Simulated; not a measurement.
Consider NbC in the rock salt structure (space group Fm-3m, No. 225; a = 4.482 Å; relaxed with 0.1 eV smearing). Axes: x, y, z lie along the cube axes.

The values are results of an electronic-structure code, r2SCAN, PAW, cutoff 500 eV, no spin-orbit coupling, not measurements.

For the base:

| Item | Result |
|---|---|
| Pressure | 0.0 GPa |
| Volume per atom | 11.26 Å³ |

Modification: compressive biaxial strain of 4.12 % in the plane normal to [111], as in epitaxy on a mismatched substrate; the out-of-plane cell vector and the atoms relax.

Q: Estimate the effect on the pressure.

A: The pressure (mean of the normal stresses, compression positive) goes from zero to 19.3 GPa.

Q: How does this affect the volume per atom?

A: The volume per atom drops by 0.603 Å³, from 11.26 Å³ to 10.65 Å³.

Whether these cells are dynamically stable was not tested. All final runs are without spin polarisation. An odd electron count without spin: NbC.
